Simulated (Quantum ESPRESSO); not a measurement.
Worked example: self-consistent single point of ZrO₂ (P4_2/nmc, 6 atoms in the cell) in Quantum ESPRESSO

Level of theory: PBE, GBRV 1.5 ultrasoft (PBE) pseudopotentials (plane waves; Quantum ESPRESSO).

The input file:

```fortran
&control
  calculation = 'scf'
  prefix = 'run'
  outdir = './out'
  pseudo_dir = './'
  tprnfor = .true.
  tstress = .true.
/
&system
  ibrav = 0
  nat = 6
  ntyp = 2
  ecutwfc = 40
  ecutrho = 320
  occupations = 'smearing'
  smearing = 'fd'
  degauss = 0.000734986
/
&electrons
  conv_thr = 1.0d-9
  mixing_beta = 0.7
/
ATOMIC_SPECIES
Zr    91.2240  zr_pbe_v1.uspp.F.UPF
O     15.9990  o_pbe_v1.2.uspp.F.UPF
ATOMIC_POSITIONS crystal
Zr    0.00000000    0.00000000    0.00000000
Zr    0.50000000    0.50000000    0.50000000
O     0.00000000    0.50000000    0.30177000
O     0.00000000    0.50000000    0.80177000
O     0.50000000    0.00000000    0.19823000
O     0.50000000    0.00000000    0.69823000
K_POINTS automatic
9 9 7  0 0 0
CELL_PARAMETERS bohr
   6.72033475     0.00000000     0.00000000
   0.00000000     6.72033475     0.00000000
   0.00000000     0.00000000     9.75365699
```

Output, abridged:

```
     Message from routine setup:
     using ibrav=0 with symmetry is DISCOURAGED, use correct ibrav instead
     G-vector sticks info
     --------------------
     sticks:   dense  smooth     PW     G-vecs:    dense   smooth      PW
     Sum        1153     577    177                42519    15079    2541

     bravais-lattice index     =            0
     lattice parameter (alat)  =       6.7203  a.u.
     unit-cell volume          =     440.5034 (a.u.)^3
     number of atoms/cell      =            6
     number of atomic types    =            2
     number of electrons       =        48.00
     number of Kohn-Sham states=           29
     kinetic-energy cutoff     =      40.0000  Ry
     charge density cutoff     =     320.0000  Ry
     scf convergence threshold =      1.0E-09
     mixing beta               =       0.7000
     number of iterations used =            8  plain     mixing
     Exchange-correlation= SLA  PW   PBE  PBE
                           (   1   4   3   4   0   0   0)

     crystal axes: (cart. coord. in units of alat)
               a(1) = (   1.000000   0.000000   0.000000 )
               a(2) = (   0.000000   1.000000   0.000000 )
               a(3) = (   0.000000   0.000000   1.451365 )

     reciprocal axes: (cart. coord. in units 2 pi/alat)
               b(1) = (  1.000000  0.000000  0.000000 )
               b(2) = (  0.000000  1.000000  0.000000 )
               b(3) = (  0.000000  0.000000  0.689007 )

     ./zr_pbe_v1.uspp.F.UPF
     Pseudo is Ultrasoft + core correction, Zval = 12.0
     Using radial grid of  887 points,  6 beta functions with:
     Q(r) pseudized with  6 coefficients,  rinner =    1.200   1.200   1.200
                                                       1.200   1.200

     ./o_pbe_v1.2.uspp.F.UPF
     Pseudo is Ultrasoft + core correction, Zval =  6.0
     Using radial grid of  737 points,  5 beta functions with:
     Q(r) pseudized with  8 coefficients,  rinner =    0.900   0.900   0.900
                                                       0.900   0.900

     atomic species   valence    mass     pseudopotential
     Zr               12.00    91.22400     Zr( 1.00)
     O                 6.00    15.99900     O ( 1.00)

     16 Sym. Ops., with inversion, found ( 8 have fractional translation)

   Cartesian axes

     site n.     atom                  positions (alat units)
         1        Zr     tau(   1) = (   0.0000000   0.0000000   0.0000000  )
         2        Zr     tau(   2) = (   0.5000000   0.5000000   0.7256824  )
         3        O      tau(   3) = (   0.0000000   0.5000000   0.4379783  )
         4        O      tau(   4) = (   0.0000000   0.5000000   1.1636607  )
         5        O      tau(   5) = (   0.5000000   0.0000000   0.2877040  )
         6        O      tau(   6) = (   0.5000000   0.0000000   1.0133864  )

     number of k points=    60  Fermi-Dirac smearing, width (Ry)=  0.0007
                       cart. coord. in units 2pi/alat
        k(    1) = (   0.0000000   0.0000000   0.0000000), wk =   0.0035273
        k(    2) = (   0.0000000   0.0000000   0.0984295), wk =   0.0070547
        k(    3) = (   0.0000000   0.0000000   0.1968590), wk =   0.0070547
   [... 57 lines left out ...]

     Dense  grid:    42519 G-vectors     FFT dimensions: (  40,  40,  60)

     Smooth grid:    15079 G-vectors     FFT dimensions: (  30,  30,  40)

     Initial potential from superposition of free atoms

     starting charge      47.9957, renormalised to      48.0000

     negative rho (up, down):  1.190E-01 0.000E+00

     Self-consistent Calculation

     iteration #  1     ecut=    40.00 Ry     beta= 0.70
     Davidson diagonalization with overlap
     ethr =  1.00E-02,  avg # of iterations =  2.0

     negative rho (up, down):  1.254E-01 0.000E+00

     total energy              =    -327.30483039 Ry
     estimated scf accuracy    <       2.22818049 Ry

     iteration #  2     ecut=    40.00 Ry     beta= 0.70
     Davidson diagonalization with overlap
     ethr =  4.64E-03,  avg # of iterations =  4.2

     negative rho (up, down):  1.249E-01 0.000E+00

     total energy              =    -327.33663436 Ry
     estimated scf accuracy    <       5.07683834 Ry

     iteration #  3     ecut=    40.00 Ry     beta= 0.70
     Davidson diagonalization with overlap
     ethr =  4.64E-03,  avg # of iterations =  2.9

     negative rho (up, down):  1.256E-01 0.000E+00

     total energy              =    -328.40142283 Ry
     estimated scf accuracy    <       0.02524884 Ry

   [... 7 blocks of this kind left out ...]

     iteration # 11     ecut=    40.00 Ry     beta= 0.70
     Davidson diagonalization with overlap
     ethr =  4.33E-10,  avg # of iterations =  2.0

     negative rho (up, down):  1.285E-01 0.000E+00

     total energy              =    -328.40860335 Ry
     estimated scf accuracy    <       0.00000003 Ry

     iteration # 12     ecut=    40.00 Ry     beta= 0.70
     Davidson diagonalization with overlap
     ethr =  5.82E-11,  avg # of iterations =  3.1

     negative rho (up, down):  1.285E-01 0.000E+00

     End of self-consistent calculation

          k = 0.0000 0.0000 0.0000 (  1875 PWs)   bands (ev):

   -35.4601 -35.3968 -14.1305 -13.5160 -13.5160 -13.3788 -13.3453 -13.3453
    -5.8649  -4.6007  -3.8377  -3.6039   6.7368   6.9823   7.1604   7.1604
     9.3439   9.3439  10.4671  10.4671  11.0338  11.6335  11.6601  11.6601
    15.9641  16.5148  17.2398  17.2709  18.7057

          k = 0.0000 0.0000 0.0984 (  1899 PWs)   bands (ev):

   -35.4569 -35.4000 -14.0983 -13.5077 -13.5077 -13.4223 -13.3538 -13.3538
    -5.7696  -4.5566  -3.9552  -3.6530   6.8988   7.1806   7.2217   7.2217
     9.0802   9.0802  10.6906  10.6906  10.7229  11.3198  11.6765  11.6765
    16.0173  16.6012  17.1634  17.2822  18.9513

   [... 58 blocks of this kind left out ...]

     the Fermi energy is    13.3934 ev

!    total energy              =    -328.40860336 Ry
     estimated scf accuracy    <          9.7E-10 Ry
     smearing contrib. (-TS)   =       0.00000000 Ry
     internal energy E=F+TS    =    -328.40860336 Ry

     The total energy is F=E-TS. E is the sum of the following terms:
     one-electron contribution =     -47.85026261 Ry
     hartree contribution      =      54.90135365 Ry
     xc contribution           =     -65.35496427 Ry
     ewald contribution        =    -270.10473013 Ry

     convergence has been achieved in  12 iterations

     negative rho (up, down):  1.285E-01 0.000E+00

     Forces acting on atoms (cartesian axes, Ry/au):

     atom    1 type  1   force =     0.00000000    0.00000000    0.00000000
     atom    2 type  1   force =     0.00000000    0.00000000    0.00000000
     atom    3 type  2   force =     0.00000000    0.00000000   -0.00751621
     atom    4 type  2   force =     0.00000000    0.00000000   -0.00751621
     atom    5 type  2   force =     0.00000000    0.00000000    0.00751621
     atom    6 type  2   force =     0.00000000    0.00000000    0.00751621

     Total force =     0.015032     Total SCF correction =     0.000006

     negative rho (up, down):  1.285E-01 0.000E+00
          total   stress  (Ry/bohr**3)                   (kbar)     P=      135.44
   0.00095703   0.00000000   0.00000000          140.78        0.00        0.00
   0.00000000   0.00095703   0.00000000            0.00      140.78        0.00
   0.00000000   0.00000000   0.00084811            0.00        0.00      124.76

   JOB DONE.
```

The run converged in 12 iterations.

The starting cell comes from a database of computed structures (which also holds hypothetical and non-ambient phases and stackings), without a prior relaxation at this level. Its lattice was rescaled by a random factor within 2.5 % of one. With a pressure of about 14 GPa the cell is away from its equilibrium volume at this level.

Cost on one core of a shared machine: roughly 2 min.
